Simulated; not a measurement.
Starting structure for a constructed model of the (111) surface of fcc Al, a layer of Ni in place of the second plane (bottom of the slab: a bare face, its two planes held).

```xyz
6
Lattice="2.8581 0.0000 0.0000 -1.4290 2.4752 0.0000 0.0000 0.0000 28.0000" Properties=species:S:1:pos:R:3 pbc="T T T"
Al     0.0000     1.6501     8.1479
Al     1.4290     0.8251    10.4816
Al     0.0000     0.0000    12.8152
Al     0.0000     1.6501    15.1488
Ni     1.4290     0.8251    17.5004
Al     0.0000     0.0000    19.8521
```

These are PBE (plane waves to 420 eV, PAW) values and carry that method's errors.

Slab: 6 atoms, 11.7 Å thick at the start with caps and adatoms (thin: gaps and levels are the slab's own); k 15x15x1, smearing 0.1 eV, dipole-corrected; 2 atoms held, the rest relaxed; symmetry of the start imposed; spin-polarised, no spin-orbit, no U. Held atoms (counted from 1): 1, 2.

Problem. Which atoms move most when this structure relaxes, how far, and what energy is gained?

Solution. the energy falls by 0.80 eV. In PBE it lies 0.20 eV a 1x1 cell over the lowest computed structure of the same composition (a layer of Ni in place of the third plane). Moves over a fifth of the largest (Å, atoms counted from 1):

```tsv
atom	Δx	Δy	Δz
Al6	0.00	0.00	-1.00
Ni5	0.00	0.00	-0.53
```

Path of the relaxation:

| step | E − E_final (eV) | largest force component (eV/Å) |
|---|---|---|
| 1 | 0.804 | 1.261 |
| 2 | 0.410 | 1.006 |
| 3 | 0.161 | 0.597 |
| 4 | 0.066 | 0.151 |
| 5 | 0.019 | 0.083 |
| 6 | 0.000 | 0.036 |
| 7 | 0.000 | 0.018 |
